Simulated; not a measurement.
## KNbO3, response to strain

The parent structure is KNbO3 in the cubic perovskite structure (space group Pm-3m, No. 221; a = 3.986 Å). Axes: x, y, z lie along the cube axes.

Strains are applied to the cell and any free atomic positions relax.

Level of theory: PBEsol, scalar-relativistic without spin-orbit coupling.

Notes on the quantities. energy relative to the base: free energy F.

| case | band gap | smallest direct gap | energy relative to the base | pressure |
|---|---|---|---|---|
| base | 1.53 eV | 2.18 eV | 0 meV/atom | 0.00 GPa |
| isotropic strain +1.32 % | 1.45 eV | 2.11 eV | +11 meV/atom | -6.86 GPa |
| uniaxial strain ε_xx = −3.62 % | 1.55 eV | 2.18 eV | +25 meV/atom | 8.15 GPa |
| uniaxial strain ε_zz = −0.45 % | 1.53 eV | 2.18 eV | +0.4 meV/atom | 0.87 GPa |

No phonon test of stability was made. Many cubic perovskites are stable only at high temperature; tilts and polar distortions were not tested. This is not the structure that KNbO3 has at room temperature and ambient pressure.
